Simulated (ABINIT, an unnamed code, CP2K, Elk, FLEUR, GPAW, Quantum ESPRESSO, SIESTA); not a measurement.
## Code comparison for YB₂ (P6/mmm, 3 atoms in the cell)

Self-consistent single point, at a second geometry (lattice scaled by 0.98). First geometry:

```
CELL_PARAMETERS angstrom
      3.30084     0.00000     0.00000
     -1.65042     2.85861     0.00000
      0.00000     0.00000     3.86250
ATOMIC_POSITIONS crystal
  Y  0.00000 0.00000 0.00000
  B  0.33333 0.66667 0.50000
  B  0.66667 0.33333 0.50000
```

Shared settings, as the unnamed code writes them: kpoints.mp_grid.grid = 8 8 6; scf.occupations.method = fermi_dirac; scf.occupations.width = 0.1 eV. Potentials and cutoffs stand in the table.

```tsv
code	model	ΔF from the first geometry (meV/atom)	pressure (GPa)	cutoff
unnamed code	PBEsol, PAW files made with PBE	2.6	6.02	420 eV
ABINIT	PBEsol, PAW (JTH v2.0 PBE PAW, files made for PBE)	2.8	5.99	20 Ha
CP2K	PBEsol, GPW, DZVP-MOLOPT-SR-GTH basis, GTH-PBE potentials (GTH_POTENTIALS)	9.8	7.80	grid 500 Ry
GPAW	PBEsol, GPAW PAW datasets PBEsol (made by gpaw-setup)	0.9	–	900 eV
FLEUR	PBEsol, all-electron FLAPW (FLEUR), scalar-relativistic valence	3.3	–	Kmax 3.8 1/bohr
Elk	PBEsol, all-electron FP-LAPW, Elk's shipped species files, APW+lo basis with extra local orbitals	3.9	–	rgkmax 8
Quantum ESPRESSO	PBEsol, PSlibrary ultrasoft (PBE) pseudopotentials	6.9	6.93	50 Ry
SIESTA	GGA PBEsol, numerical atomic orbitals DZP, PseudoDojo PBEsol standard norm-conserving potentials (rewritten from UPF to PSML)	-0.2	5.56	grid 400 Ry
```

A dash marks a value that a program does not give, or that is left out as unsure.

The spread over the programs that give each value: ΔF from the first geometry within 10.0 meV/atom; pressure within 2.24 GPa.

CP2K and SIESTA use small atom-centred bases, whose incompleteness enters pressures, forces and empty levels differently from a plane-wave cutoff. FLEUR and Elk treat all electrons, but the usual bases taken here (sphere radii, linearisation, local orbitals, empty states) were not tested for convergence, so the values are no reference for the others. The unnamed code's pressure is given at a fixed set of plane waves, as the other plane-wave codes print theirs; with its correction for the finite basis it is 6.10 GPa. The pressure of GPAW is left out: its cutoff lies under the one at which its stress was checked. In the pressure, CP2K (by 1.78) lies more than 1 GPa from the median of the plane-wave programs.

The starting cell comes from a database of computed structures (which also holds hypothetical and non-ambient phases and stackings), without a prior relaxation at this level. For this run, on top of that: lattice scaled by 0.98.

Keys are those of the unnamed code.
